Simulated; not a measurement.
Starting structure for Ti on the 1x1 (0001) surface of corundum (cut with top plane Al), one in a 1x1 cell, started at the site 'hollow Al-O-O-O over O at depth 2.3 Å'.

Host crystal: corundum, with a band gap (PBE, scalar-relativistic without spin-orbit coupling).

```xyz
21
Lattice="4.8088 0.0000 0.0000 -2.4044 4.1645 0.0000 0.0000 0.0000 27.5000" Properties=species:S:1:pos:R:3 pbc="T T T"
Al     2.4044     1.3882    10.3794
O      1.5165     2.8397    10.4714
O     -0.8131     4.0580    10.4714
O     -0.7034     1.4313    10.4714
Al     0.0000     0.0000    11.3378
Al     0.0000     2.7763    11.6260
O      0.7586     1.2920    12.6382
O     -1.6648     2.8615    12.6382
O      3.3105     0.0110    12.6382
Al     2.4044     1.3882    13.5459
Al     0.0000     0.0000    13.9541
O      3.9026     1.3772    14.8618
O      1.6648     2.6911    14.8618
O      1.6458     0.0962    14.8618
Al     0.0000     2.7763    15.8740
Al     2.4044     1.3882    16.1622
O      0.7034     4.1214    17.0286
O      0.8131     1.4946    17.0286
O     -1.5165     2.7130    17.0286
Al     0.0000     0.0000    17.1206
Ti    -0.8505     4.1429    19.5606
```

These are PBE (plane waves to 420 eV, PAW) values and carry that method's errors.

Model: 21-atom slab, 6.7 Å thick at the start under the adsorbate (thin: gaps and levels are the slab's own), 6x6x1 mesh, Fermi-Dirac 0.01 eV, dipole correction, 9 atoms held, the rest relaxed; the start has no symmetry, so none constrains the relaxation, though other starts may end lower; spin-polarised, no spin-orbit, no U, no dispersion correction. Held atoms (counted from 1): 1, 2, 3, 4, 5, 6, 7, 8, 9.

Problem. Which atoms move most when this structure relaxes, how far, and what energy is gained?

Solution. the energy falls by 2.65 eV. The run ends with a moment of 2.0 μB a cell. At the end Ti has three O neighbours at 2.16 Å, and the nearest Al is 2.88 Å away. In PBE it is, or lies within 0.03 eV of, the lowest of the starts that converged. Moves over a fifth of the largest (Å, atoms counted from 1):

```csv
atom,Δx,Δy,Δz
Ti21,0.85,-1.37,-0.97
Al20,0.00,0.00,0.70
```

Path of the relaxation:

```tsv
step	E − E_final (eV)	largest force component (eV/Å)
1	2.645	1.493
3	2.051	1.192
4	1.628	1.103
6	1.051	0.825
8	0.600	0.897
10	0.144	0.623
11	0.032	0.307
14	0.000	0.003
```
